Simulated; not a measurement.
Surface energy of the (321) surface of fcc Ag in its 1x1 cell, outermost plane spacing 0.55 Å in the ideal cut, worked from total energies, which count from the potentials' own zero.

Level of theory: r2SCAN, at the PBE geometry (plane waves to 500 eV, PAW).

Set-up: 19 atoms, 10.0 Å thick at the start (thin: gaps and levels are the slab's own); mesh 8x6x1; 0.1 eV smearing; dipole correction on; single point; on the structure that PBE left under its start's symmetry; no spin, no spin-orbit, no U.

```csv
quantity,value
"slab, Ag19",-144470.5312 eV
"bulk cell, Ag, on the slab's in-plane mesh",-7603.9400 eV
area of one face,32.196 Å²
```

### Question
What surface energy follows, as the mean over the slab's two faces?

### Answer
the slab holds N = 19 bulk cells, so E(slab) − N·E(bulk) = 4.330 eV. Divided by 2A = 64.39 Å² this is 67.2 meV/Å², and with 1 eV/Å² = 16.02 J/m², γ = 1.08 J/m².
